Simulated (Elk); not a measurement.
Short convergence ladders for Nb (Im-3m, 1 atom in the cell)

```
CELL_PARAMETERS angstrom
     -1.65825     1.65825     1.65825
      1.65825    -1.65825     1.65825
      1.65825     1.65825    -1.65825
ATOMIC_POSITIONS crystal
  Nb 0.00000 0.00000 0.00000
```

Base method: PBE, all-electron FP-LAPW, Elk's shipped species files, APW+lo basis with extra local orbitals run with Elk.

Base settings: xctype = 20; rgkmax = 7.5; swidth = 0.00367493 Ha; ngridk = 5 5 5; gmaxvr = 14 1/bohr; nxlo = 2; lorbcnd = true; lmaxi = 3; maxscl = 100.

**The setting gmaxvr**

The mesh stays at the base's, so the ladder's end is converged at best in this setting alone.

Only quantities that move along the ladder and can be compared are tabulated.

```tsv
gmaxvr	free energy less the last step's (meV/atom)
8 1/bohr	-1.92
10 1/bohr	-1.36
12 1/bohr	-1.13
14 1/bohr	-0.94
16 1/bohr	-0.75
20 1/bohr	-0.33
24 1/bohr	0.00
```

Coarsest gmaxvr that holds the free energy within 0.5 meV/atom: not settled: the last two steps still differ by 0.33 meV/atom, over half the tolerance, so the ladder does not show it.

**The setting lmaxo**

The mesh stays at the base's, so the ladder's end is converged at best in this setting alone.

Only quantities that move along the ladder and can be compared are tabulated.

These are the values that this program gave, and no reference: the integrated charge misses the electron count noticeably.

| lmaxo | free energy less the last step's (meV/atom) |
|---|---|
| 3 | 35.36 |
| 4 | 2.22 |
| 5 | 2.41 |
| 7 | 0.07 |
| 8 | 0.00 |

Coarsest tabulated lmaxo that holds the free energy within 1 meV/atom of the last step, with all finer ones: 7; the tabulated step before, 5, is off by 2.4 meV/atom. The value 6 is not in the table and may well suffice: at this cubic site the density has terms of l = 4, 6 and 8, but none of l = 5 or 7.

Two neighbours can agree and both be off: 4 and 5 differ by 0.19 meV/atom in the free energy, yet lie 2.22 and 2.41 meV/atom from the last step.

On the base run: the starting cell has typed, rounded lattice constants, without a prior relaxation at this level. Its lattice was rescaled by up to half a per cent. Spin polarisation is off. Values depend on the basis (sphere radii, cutoffs, local orbitals), which need not be converged. Without a gap this mesh is coarse (it stands for a supercell whose shortest vector is 14 Å).
